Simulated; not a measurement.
## Hypothetical rutile SnS2: element substitutions

Take SnS$_{2}$ in the rutile structure (space group P4_2/mnm, No. 136; a = 6.071 Å, c = 3.787 Å; a hypothetical phase, not in the database extracts checked) as the base.

Each row replaces one element on all its sites; cell and atoms are relaxed.

All numbers come from PBEsol (plane waves to 420 eV, PAW, no spin-orbit coupling), earlier PAW set.

```tsv
change	lattice parameter a	c/a ratio
base	6.071 Å	0.624
S → Pt	___	___
Sn → Ge	5.785 Å	0.604
Sn → Si	5.561 Å	0.598
```

Complete the table.


- S → Pt, lattice parameter a: 5.498 Å
- S → Pt, c/a ratio: 0.806

No phonon test of stability was made. As relaxed here, SnPt2, GeS2 and SiS2 are hypothetical phases, not in the database extracts checked. The final runs are not spin-polarised. SnPt2 changed shape or symmetry markedly on relaxing and may have left the parent's structure type.

The program is a first-principles code.
